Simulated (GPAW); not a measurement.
Worked example: self-consistent single point of WSi2 (I4mm, 3 atoms in the cell) in GPAW.

Method: PBE, GPAW PAW datasets PBE (gpaw-data 1.0.1) (plane waves; GPAW 25.7.0).

```
WSi2
1.0
   -1.60018     1.60018     3.90326
    1.60018    -1.60018     3.90326
    1.60018     1.60018    -3.90326
Si W
2 1
Direct
  0.67141   0.67141   0.00000
  0.33500   0.33500   0.00000
  0.00000   0.00000   0.00000
```

Reference input (self-consistent single point, DFT PBE, plane waves, GPAW PAW datasets PBE (gpaw-data 1.0.1)): mode = pw; ecut = 550 eV; xc = PBE; kpts = 7 7 7; mesh shift (steps) = 0 0 0; occupations.name = methfessel-paxton; occupations.width = 0.1 eV; occupations.order = 0; nbands = -11; symmetry.symmorphic = false; symmetry.tolerance = 0.0005; maxiter = 150. This run's input differs from it in these lines:

```diff
@@ -15,4 +15,4 @@
             xc='PBE',
-            kpts=(7, 7, 7),
-            occupations={'name': 'methfessel-paxton', 'width': 0.1, 'order': 0},
+            kpts={'size': (12, 12, 12), 'gamma': True},
+            occupations={'name': 'methfessel-paxton', 'width': 0.3, 'order': 1},
             nbands=-11,
```

The program printed (abridged):

```
     iter     time        total  log10-change:
                         energy   eigst   dens
iter:   1 --:--:--   -23.364734
iter:   2 --:--:--   -23.378060   -1.61  -1.19
iter:   3 --:--:--   -23.528891   -1.56  -1.21
iter:   4 --:--:--   -23.490946   -4.10  -1.61
iter:   5 --:--:--   -23.355966   -2.49  -1.67
iter:   6 --:--:--   -23.346466   -3.47  -2.20
iter:   7 --:--:--   -23.341716   -3.91  -2.31
iter:   8 --:--:--   -23.341472c  -5.34  -2.71
iter:   9 --:--:--   -23.340786c  -4.42  -2.81
iter:  10 --:--:--   -23.340795c  -5.79  -3.48
iter:  11 --:--:--   -23.340785c  -7.24  -3.57
iter:  12 --:--:--   -23.340774c  -6.39  -3.62
iter:  13 --:--:--   -23.340775c  -6.87  -3.85
iter:  14 --:--:--   -23.340771c  -7.04  -3.88
iter:  15 --:--:--   -23.340773c  -7.37  -4.10c
iter:  16 --:--:--   -23.340772c  -8.38c -4.30c
Converged after 16 iterations.

Dipole moment: (-0.000000, -0.000000, 0.158945) |e|*Ang

Energy contributions relative to reference atoms: (reference = -454544.360156)

Kinetic:        +23.758039
Potential:      -19.305649
External:        +0.000000
XC:             -27.711540
Entropy (-ST):   +0.005574
Local:           -0.085339
SIC:             +0.000000
--------------------------
Free energy:    -23.338914
Extrapolated:   -23.340772

Showing only first 2 kpts
 Kpt  Band  Eigenvalues  Occupancy
  0     9      9.94315    2.00000
  0    10     13.57572   -0.00597
  0    11     15.59709   -0.00000
  0    12     15.65762   -0.00000

  1     9     10.58559    2.00000
  1    10     12.55522    2.06756
  1    11     15.36261   -0.00000
  1    12     16.27895   -0.00000

Fermi level: 12.89329

No gap
No difference between direct/indirect transitions
Energy (eV): -23.340772

Forces in eV/Ang:
  0 Si    0.00000    0.00000   -0.57836
  1 Si    0.00000   -0.00000    0.17415
  2 W     0.00000    0.00000    0.40258

Stress tensor:
    -0.038259     0.000000     0.000000
     0.000000    -0.038259     0.000000
     0.000000     0.000000    -0.042911
Stress (GPa, Voigt): [-6.1297 -6.1297 -6.8751  0.      0.      0.    ]
```

The run converged in 16 iterations. GPAW prints stress with tension positive. Against the reference run the free energy hardly moves (within 1 meV/atom), the pressure hardly changes (6.42 to 6.38 GPa) and the largest force goes from 0.620 to 0.578 eV/Å.

The starting cell has typed, rounded lattice constants, without a prior relaxation at this level. Its lattice was rescaled by up to half a per cent. One atom was moved a little off its site on purpose. Spin polarisation is off. With a pressure of about 6 GPa the cell is away from its equilibrium volume at this level.

Cost on one core of a shared machine: roughly 2 min.
